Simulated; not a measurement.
## Unnamed-code run on SiO2 (P4_12_12, 12 atoms in the cell): self-consistent single point

Method: HSE06, PAW files made with PBE (plane waves; the unnamed code).

Input as run:

Unnamed-code input:
```yaml
# SiO2
crystal:
  lattice:
    - [4.95370700, 0.00000000, 0.00000000]
    - [0.00000000, 4.95370700, 0.00000000]
    - [0.00000000, 0.00000000, 6.87984500]
  atoms:
    - { symbol: Si, position: [0.69866000, 0.69866000, 0.50000000] }
    - { symbol: Si, position: [0.80134000, 0.19866000, 0.75000000] }
    - { symbol: Si, position: [0.30134000, 0.30134000, 0.00000000] }
    - { symbol: Si, position: [0.19866000, 0.80134000, 0.25000000] }
    - { symbol: O, position: [0.89357000, 0.76139000, 0.32011000] }
    - { symbol: O, position: [0.73861000, 0.39357000, 0.57011000] }
    - { symbol: O, position: [0.10643000, 0.23861000, 0.82011000] }
    - { symbol: O, position: [0.26139000, 0.60643000, 0.07011000] }
    - { symbol: O, position: [0.39357000, 0.73861000, 0.42989000] }
    - { symbol: O, position: [0.23861000, 0.10643000, 0.17989000] }
    - { symbol: O, position: [0.60643000, 0.26139000, 0.92989000] }
    - { symbol: O, position: [0.76139000, 0.89357000, 0.67989000] }
basis:
  ecutwfc: 420.0
kpoints:
  mp_grid: { grid: [4, 4, 2] }
hamiltonian:
  xc: hse06
  pseudopotentials: { paw: { folder: ./paw }, kind: paw }
scf:
  occupations: { method: gaussian, width: 0.05 }
output:
  forces: true
  eigenvalues: true
  stress: true
```

Output, abridged:

```
WARN output.stress: scf.convergence.dr2_threshold = 1e-7 eV (the SCF's general default) is looser than the 1.2e-9 eV advised for a printed stress (1e-10 eV for …
WARN output.stress: scf.exx.energy_threshold = 1e-6 eV is looser than the 1.2e-7 eV advised for a stress under a hybrid functional (1e-8 eV for each atom of …
WARN dft: RAYON_NUM_THREADS=1 ignored (pool sized by the plan → 1); use --threads N
Pseudopotentials: kind: paw
Pseudopotential: Si, paw, valence charge 4
Pseudopotential: O, paw, valence charge 6
Crystal: 12 atoms, lattice volume = 168.826 Å³
Basis set: ecut = 420 eV, 3307 PW (Γ), exchange–correlation on 72×72×96 points (8 copies of the dense FFT grid, shifted against one another)
Bands: 44, of which v1, the nominal top of the filled ones, is band 32 counted from 1 (31 counted from 0)
Symmetry: 8 space group operations
Space group: P41212 (ITA 92), of the structure as read, at distance tolerance 5.5e-5 Å
k-points: 12 of 32
PAW frozen core: Si, regenerated for the run's functional, and the local potential with it
PAW frozen core: O, regenerated for the run's functional, and the local potential with it
Initial density: superposition of atomic densities (chi_scale 0.1, normalization cell, long waves kept (reshape's long-wave potential 0.00 eV rms))
Initial wavefunctions: pseudopotential atomic-orbital guess
Eigensolver: davidson
Functional: x = pbe(κ = 0.804, μ = 0.2195149727645171), c = pbe(β = 0.06672455060314922), warm-up for x = pbe(κ = 0.804, μ = 0.2195149727645171) + 0.25 (exact − pbe) at short range (hse, ω = 0.20786987370883472 Å⁻¹), c = pbe(β = [...]
   [... inner SCF lines left out ...]
SCF 1 stopped early in 6 iterations: F = -7096.176532 eV  dr2 = 6.97e-4
Functional: x = pbe(κ = 0.804, μ = 0.2195149727645171) + 0.25 (exact − pbe) at short range (hse, ω = 0.20786987370883472 Å⁻¹), c = pbe(β = 0.06672455060314922); HSE06 as pw.x's `hse` composes it (authors' and Libxc's form: `xc: wpbeh`)
Exchange kernel: α = 0.2500, screened, ω = 0.2079 Å⁻¹, Wigner–Seitz truncation, v(0) = 1034.4873 eV·Å³, q-mesh 4×4×2, nearest image of the exchange supercell L = 13.76 Å, pair-density grid 24×24×36, without the augmentation charges, whose exchange [...]
SCF 2 stopped early in 5 iterations: F = -7097.712806 eV  dr2 = 4.38e-6
hybrid outer 1: dexx = +2.194e-2 eV, tail = 4.12e-5 eV
Exchange kernel: α = 0.2500, screened, ω = 0.2079 Å⁻¹, Wigner–Seitz truncation, v(0) = 1034.4873 eV·Å³, q-mesh 4×4×2, nearest image of the exchange supercell L = 13.76 Å, pair-density grid 24×24×36, without the augmentation charges, whose exchange [...]
SCF 3 converged in 4 iterations: F = -7097.713083 eV  dr2 = 3.20e-9
hybrid outer 2: dexx = +3.492e-7 eV, tail = 1.40e-8 eV, Δε = 1.65e-3 eV (about 4.00e-5 eV left of the loop's levels), ΔF = 8.66e-4 eV/Å (tail 2.19e-4)
hybrid SCF converged: 2 outer / 9 inner (+6 warm-up), last move |dexx| = 3.49e-7 eV, tail = 1.40e-8 eV
Stability not checked (fock_operator)
Free energy (F): -7097.713083 eV
Frozen-core exchange: fock
Harris-Foulkes:  -7097.713083 eV  (|F-HF|=2.40e-9)
Internal energy: -7097.713083 eV  (E = F + TS)
E sigma→0 (E₀):  -7097.713083 eV
Fermi energy:    4.001201 eV
--- Per-component energies (eV) ---
  E_band       = -465.823559
  E_kinetic    = 1572.566074
  E_local      = -4467.653488  (includes V_loc(G=0)·N_el)
  E_nonlocal   = 498.106345
  E_hartree    = 1676.944036
  E_xc         = -648.787421
  E_vxc        = -744.250599  (∫ρ·V_xc dr)
  E_exx        = -185.112461  (= α·E_x^exact, valence–valence)
  E_paw        = -3334.177169  (= ΣΔE_a)
  E_vpaw       = -308.263782  (= ΣTr[D̂ρ^β])
  E_aug_tail   = 0.006614  (compensation charges beyond the density's cutoff)
  E_ewald      = -2209.155868
  E_core_change = -0.449744  (= ΣΔE_core)
  E_smearing   = -0.000000  (= −TS)
  E_closure    = -0.000002  (closes the sum)
  Σ components = -7097.713083   (vs F -7097.713083, Δ=9.09e-13)
--- Forces (eV/Å), atoms counted from 1 ---
  atom   1  Si     0.01784238     0.01784238    -0.00000000
  atom   2  Si    -0.01784238     0.01784238    -0.00000000
  atom   3  Si    -0.01784238    -0.01784238     0.00000000
  atom   4  Si     0.01784238    -0.01784238     0.00000000
  atom   5  O     -0.14493737     0.01924400    -0.18553866
  atom   6  O     -0.01924400    -0.14493737    -0.18553866
  atom   7  O      0.14493737    -0.01924400    -0.18553866
  atom   8  O      0.01924400     0.14493737    -0.18553866
  atom   9  O     -0.14493737    -0.01924400     0.18553866
  atom  10  O     -0.01924400     0.14493737     0.18553866
  atom  11  O      0.14493737     0.01924400     0.18553866
  atom  12  O      0.01924400    -0.14493737     0.18553866
  max |Σ_I F_I| component: 5.55e-17 eV/Å
--- Stress (GPa, compression-positive) ---
        4.487510       0.000000       0.000000
        0.000000       4.487510       0.000000
        0.000000       0.000000       4.526195
  P = ⅓ Tr σ = 4.5004 GPa (45.004 kbar)
  The stress holds the Pulay correction. Without it, at fixed plane waves, as pw.x and ABINIT print it: P = 4.2862 GPa
--- Band table (eV; the first three rows and the last of 12) ---
  k-point 0: bands = ["-20.9482", "-19.9703", "-19.9703", "-18.7184", "-18.6777", "-18.6689", "-18.6585", "-18.6585", "-9.8462", "-7.5796", "-7.5796", "-5.9498", "-5.8239", "-5.8239", "-5.2223", "-5.0672", "-3.0359", "-2.9857", "-2.9857", "-2.3763", [...]
  k-point 1: bands = ["-20.6795", "-20.6795", "-19.1300", "-19.1300", "-18.6676", "-18.6676", "-18.6642", "-18.6642", "-9.1333", "-9.1333", "-6.3233", "-6.3233", "-5.6016", "-5.6016", "-5.4573", "-5.4573", "-2.9145", "-2.9145", "-2.4860", "-2.4860", [...]
  k-point 2: bands = ["-20.8103", "-20.1118", "-19.8067", "-18.8879", "-18.7275", "-18.7067", "-18.6692", "-18.6596", "-9.5021", "-7.9262", "-7.2083", "-5.9810", "-5.7901", "-5.6835", "-5.2939", "-5.1164", "-3.2834", "-2.8735", "-2.8188", "-2.3458", [...]
  k-point 11: bands = ["-19.9339", "-19.9339", "-19.9339", "-19.9339", "-18.7384", "-18.7384", "-18.7384", "-18.7384", "-7.6147", "-7.6147", "-7.6147", "-7.6147", "-5.1008", "-5.1008", "-5.1008", "-5.1008", "-3.0358", "-3.0358", "-3.0358", [...]
```

The run converged, with 15 iterations in all over 3 SCF loops.

The starting cell comes from a database of computed structures (which also holds hypothetical and non-ambient phases and stackings), without a prior relaxation at this level. Its lattice was rescaled by a random factor within 2.5 % of one. With a pressure of about 5 GPa the cell is away from its equilibrium volume at this level. The unnamed code's pressure includes its estimate of the finite-basis (Pulay) stress.

Cost on one core of a shared machine: roughly 80 s.
